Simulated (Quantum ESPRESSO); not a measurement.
A self-consistent single point of Sr2Sb (P1, 6 atoms in the cell) with Quantum ESPRESSO.

Computed with PBEsol, GBRV 1.5 ultrasoft (PBESOL) pseudopotentials (plane waves; Quantum ESPRESSO 7.5).

The change in words: atoms moved at random. Reference geometry:
```
Sr2Sb
1.0
   -2.52963     2.52963     8.92548
    2.52963    -2.52963     8.92548
    2.52963     2.52963    -8.92548
Sr Sb
4 2
Direct
  0.00000   0.50000   0.50000
  0.50000   0.00000   0.50000
  0.32191   0.32191   0.00000
  0.67809   0.67809   0.00000
  0.13467   0.13467   0.00000
  0.86533   0.86533   0.00000
```

Reference input (self-consistent single point, DFT, PBEsol, plane waves, GBRV 1.5 ultrasoft (PBESOL) pseudopotentials): ecutwfc = 40 Ry; ecutrho = 200 Ry; occupations = smearing; smearing = fermi-dirac; degauss = 0.0073499 Ry; potentials = {Sr: sr_pbesol_v1.uspp.F.UPF, Sb: sb_pbesol_v1.4.uspp.F.UPF}; K_POINTS = automatic 4 4 4 0 0 0; conv_thr = 1e-10 Ry. This run's input differs from it in these lines:

```diff
@@ -29,8 +29,8 @@
 ATOMIC_POSITIONS {crystal}
-Sr    0.0000000000    0.5000000000    0.5000000000
-Sr    0.5000000000    0.0000000000    0.5000000000
-Sr    0.3219100000    0.3219100000    0.0000000000
-Sr    0.6780900000    0.6780900000    0.0000000000
-Sb    0.1346700000    0.1346700000    0.0000000000
-Sb    0.8653300000    0.8653300000    0.0000000000
+Sr   -0.0032880000    0.4971680000    0.4892790000
+Sr    0.4962000000   -0.0100290000    0.4926670000
+Sr    0.3313070000    0.3183130000    0.0039970000
+Sr    0.6720100000    0.6790260000    0.0000490000
+Sb    0.1320410000    0.1422950000   -0.0019680000
+Sb    0.8717300000    0.8732270000    0.0159760000
 K_POINTS {automatic}
```

Log, with long lists cut:

```
     Self-consistent Calculation

     iteration #  1     ecut=    40.00 Ry     beta= 0.70

     negative rho (up, down):  2.570E-01 0.000E+00

     total energy              =    -649.52604318 Ry
     estimated scf accuracy    <       1.00178658 Ry

     iteration #  2     ecut=    40.00 Ry     beta= 0.70

     negative rho (up, down):  2.606E-01 0.000E+00

     total energy              =    -649.36489064 Ry
     estimated scf accuracy    <       1.48047600 Ry

     iteration #  3     ecut=    40.00 Ry     beta= 0.70

     negative rho (up, down):  2.644E-01 0.000E+00

     total energy              =    -649.68912561 Ry
     estimated scf accuracy    <       0.99391724 Ry

   [... 9 blocks of this kind left out ...]

     iteration # 13     ecut=    40.00 Ry     beta= 0.70

     negative rho (up, down):  2.660E-01 0.000E+00

     total energy              =    -649.82370909 Ry
     estimated scf accuracy    <          3.6E-10 Ry

     iteration # 14     ecut=    40.00 Ry     beta= 0.70

     negative rho (up, down):  2.660E-01 0.000E+00
     End of self-consistent calculation

     the Fermi energy is     7.7726 ev

!    total energy              =    -649.82370909 Ry
     estimated scf accuracy    <          7.1E-11 Ry
     smearing contrib. (-TS)   =      -0.00456466 Ry
     internal energy E=F+TS    =    -649.81914443 Ry

     convergence has been achieved in  14 iterations

     negative rho (up, down):  2.660E-01 0.000E+00

     Forces acting on atoms (cartesian axes, Ry/au):

     atom    1 type  1   force =     0.00142079    0.00490423   -0.00074429
     atom    2 type  1   force =     0.00469136   -0.00149995    0.00330967
     atom    3 type  1   force =     0.00152139   -0.00219646   -0.00145114
     atom    4 type  1   force =    -0.00125550    0.00045416    0.00742439
     atom    5 type  2   force =    -0.00218068    0.00106760   -0.01347693
   [... lines left out ...]
     Total force =     0.019104     Total SCF correction =     0.000043
   [... lines left out ...]

     negative rho (up, down):  2.660E-01 0.000E+00
          total   stress  (Ry/bohr**3)                   (kbar)     P=      -14.61
  -0.00009508  -0.00000051   0.00000094          -13.99       -0.07        0.14
  -0.00000051  -0.00009380   0.00000621           -0.07      -13.80        0.91
   0.00000094   0.00000621  -0.00010903            0.14        0.91      -16.04

   JOB DONE.
```

The run converged in 14 iterations. Against the reference run the free energy goes up by 5.7 meV/atom, the pressure hardly changes (-1.45 to -1.46 GPa) and the largest force goes from 0.074 to 0.352 eV/Å.

The starting cell comes from a database of computed structures (which also holds hypothetical and non-ambient phases and stackings), without a prior relaxation at this level. Its lattice was rescaled by a random factor within 2.5 % of one. For this run, on top of that: atoms moved at random. The run gives no clean gap (levels at the Fermi energy touch, overlap or are partly filled at this smearing), which alone does not show that the compound is a metal.

Cost on one core of a shared machine: roughly 10 min.
